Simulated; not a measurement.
# Pressure series in SiO2

Take SiO2 (space group P6_222, No. 180; a = 5.1055 Å, c = 5.5850 Å) as the base.

This is β-quartz, the high-temperature form. Cell and atoms are relaxed at each pressure within this space group, without temperature, so the distortion to α-quartz, the stable form at low temperature, is shut out.

The values are results of DFT with PBE, PAW potentials and a 420 eV plane-wave cutoff, spin-orbit coupling left out, not measurements.

```tsv
case	smallest direct gap	lattice parameter a	width of the top valence band	electron mass
base	5.73 eV	5.105 Å	0.64 eV	0.52 mₑ (at Γ)
pressure −1 GPa	(withheld)	5.120 Å	0.64 eV	0.52 mₑ (at Γ)
pressure 0.9 GPa	5.76 eV	5.092 Å	0.64 eV	0.52 mₑ (at Γ)
pressure 2.1 GPa	5.79 eV	5.075 Å	0.64 eV	0.52 mₑ (at Γ)
pressure 22.5 GPa	–	(withheld)	(withheld)	0.51 mₑ along c, 0.54 mₑ across (at Γ)
```

Q: Estimate the withheld entries. 22.5 GPa lies far outside the other pressures, so there the trend is only a rough guide.

A: 
- pressure −1 GPa, smallest direct gap: 5.70 eV
- pressure 22.5 GPa, lattice parameter a: 4.737 Å
- pressure 22.5 GPa, width of the top valence band: 0.68 eV

Load acts through the strain it causes; cell and atoms are relaxed under it. Masses are band curvatures over ±0.01 Å⁻¹ around the edge. No phonon test of stability was made. No other phases were tried under pressure.
